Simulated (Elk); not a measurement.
Several settings converged on Rb (Im-3m, 1 atom in the cell)

```
CELL_PARAMETERS angstrom
     -2.83347     2.83347     2.83347
      2.83347    -2.83347     2.83347
      2.83347     2.83347    -2.83347
ATOMIC_POSITIONS crystal
  Rb 0.00000 0.00000 0.00000
```

Base method: LDA (PW92), all-electron FP-LAPW, Elk's shipped species files, APW+lo basis with extra local orbitals run with Elk.

Base settings: xctype = 3; rgkmax = 8; stype = 3; swidth = 0.00367493 Ha; ngridk = 4 4 4; gmaxvr = 14 1/bohr; nxlo = 2; lorbcnd = true; lmaxi = 3.

**Shifted k-point meshes**

In this ladder: vkloff = 0.5 0.5 0.5.

Only quantities that move along the ladder and can be compared are tabulated.

```tsv
ngridk	free energy less the last step's (meV/atom)
2 2 2	45.33
3 3 3	26.56
4 4 4	-9.99
6 6 6	-9.51
8 8 8	-2.49
10 10 10	-0.54
12 12 12	-0.06
15 15 15	0.00
16 16 16	0.00
```

Coarsest ngridk that holds the free energy within 0.5 meV/atom of the last step, with all finer ones: 12 12 12; the step before is off by 0.54 meV/atom.

Two neighbours can agree and both be off: 4 4 4 and 6 6 6 differ by 0.48 meV/atom in the free energy, yet lie 9.5 to 10 meV/atom from the last step.

**The k-point mesh at a smearing width of 0.3 eV**

In this ladder: swidth = 0.0110248 Ha.

Only quantities that move along the ladder and can be compared are tabulated.

```csv
ngridk,free energy less the last step's (meV/atom)
3 3 3,-34.64
4 4 4,6.85
5 5 5,-1.58
6 6 6,0.21
8 8 8,0.05
9 9 9,-0.04
11 11 11,0.01
13 13 13,-0.02
16 16 16,0.00
```

Coarsest ngridk that holds the free energy within 1 meV/atom of the last step, with all finer ones: 6 6 6; the step before is off by 1.6 meV/atom.

**The width of Methfessel-Paxton smearing**

In this ladder: stype = 1; ngridk = 7 7 7.

Narrow widths need finer meshes than wide ones, so the last steps can hold mesh noise.

Only quantities that move along the ladder and can be compared are tabulated; pressure and forces are left out, as mesh noise rules them at narrow widths.

```csv
swidth,total energy (no entropy term) less the last step's (meV/atom)
0.0367493 Ha,-16.29
0.0183747 Ha,-2.32
0.0110248 Ha,-2.92
0.00734986 Ha,0.75
0.00367493 Ha,-0.74
0.00183747 Ha,0.00
```

The differences of a few meV/atom below the widest step are of the same order as the mesh errors of similar, though shifted, meshes in the first ladder (6 6 6 and 8 8 8), so this ladder doesn't settle which width is converged. That needs a finer mesh.

On the base run: the starting cell has typed, rounded lattice constants, without a prior relaxation at this level. Its lattice was rescaled by up to half a per cent. Values depend on the basis (sphere radii, cutoffs, local orbitals), which need not be converged.

Left out of this page: 2 runs of the series outside the window shown, repeating another row's setting, or not comparable.
